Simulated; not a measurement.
The reference is GeTe (space group R3m, No. 160; a = 4.1622 Å, c = 10.4635 Å (hexagonal axes)).

Now apply this change: a hydrostatic pressure of 15 GPa.

Levels (PAW): PBEsol (420 eV, without spin-orbit coupling); r2SCAN (500 eV, no spin-orbit coupling).

The geometry is relaxed with PBEsol.

- PBEsol pressure: 15.0 GPa

What does r2SCAN give at this geometry for the pressure?

The pressure grows by 2.5 GPa (15.0 GPa → 17.5 GPa).

Single points use the geometry relaxed with PBEsol. Their cutoffs differ, which shifts pressures a little. The mesh was chosen for an insulator and is coarse for the gapless case. Load acts through the strain it causes; cell and atoms are relaxed under it. Stability against distortions was not tested. No other phases were tried under pressure. The final runs are not spin-polarised.
